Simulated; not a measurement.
Start of a relaxation of rock-salt TaC (1 1 1) on 4H silicon carbide (0 0 1) (film strained to the substrate, started from cuts of the bulks and a machine-learned relaxation), prepared with a machine-learned potential:

```xyz
24
Lattice="3.0941 0.0000 0.0581 1.5470 2.6796 0.0467 -0.1558 0.6599 31.5993" Properties=species:S:1:pos:R:3 pbc="T T T"
Si     2.0757     2.9866     1.0155
Si     1.8164     2.8110     6.0104
Si     1.8952     1.0749     3.4672
Si     3.3125     1.8729     8.5683
C      1.9105     2.8680     2.8602
C      1.7760     2.7717     7.9034
C      1.8318     1.0318     5.3518
C      3.3130     1.8628    10.4638
Si     1.7589     2.7529    11.0762
Si     1.7625     2.7964    16.1333
Si     1.7634     0.9765    13.5973
Si     3.2933     1.9334    18.6914
C      1.7710     2.7637    12.9676
C      1.7611     2.8253    18.0184
C      1.7731     1.0094    15.4846
C      3.3186     1.9198    20.5700
C      0.8806     1.1413    21.3406
C      2.3150     2.0334    24.0064
C      3.7767     2.9039    26.7118
C      0.5816     1.0797    29.3220
Ta     3.8257     2.9635    22.7147
Ta     0.7393     1.1313    25.2917
Ta     2.1886     1.9990    28.0176
Ta     3.6081     2.8359    30.6738
```

The numbers are results of PBE (plane waves to 420 eV, PAW), not measurements. No spin–orbit coupling; the runs are not spin-polarised. Its k-point mesh 12×12×1, Fermi–Dirac width 0.05 eV.

Held fixed: cell quantities a, b, gamma; free forces relaxed under 0.04 eV/Å.

Task: What does it relax into, and how much energy is released?

Result: The energy falls by 0.503 eV, and the end has space group Cm.

```xyz
24
Lattice="3.0944 0.0001 0.0369 1.5474 2.6797 0.0221 -0.3696 0.4956 31.4747" Properties=species:S:1:pos:R:3 pbc="T T T"
Si     2.0203     2.9116     0.9039
Si     1.9608     2.9064     5.9534
Si     1.9905     1.1230     3.4167
Si     3.4782     2.0102     8.5033
C      1.9982     2.9103     2.7883
C      1.9386     2.9041     7.8461
C      1.9681     1.1207     5.3168
C      3.4559     2.0080    10.4025
Si     1.9013     2.9003    11.0184
Si     1.8417     2.8945    16.0842
Si     1.8713     1.1107    13.5489
Si     3.3593     1.9993    18.6238
C      1.8790     2.8980    12.9113
C      1.8196     2.8962    17.9796
C      1.8490     1.1085    15.4482
C      3.3387     1.7305    20.4570
C      0.2353     0.7016    21.2385
C      1.7512     1.6257    23.9152
C      3.2673     2.5190    26.5632
C      0.1418     0.7256    29.1314
Ta     3.3133     2.5006    22.6634
Ta     0.1892     0.7424    25.1587
Ta     1.7039     1.6140    27.8676
Ta     3.2219     2.5165    30.4260
```
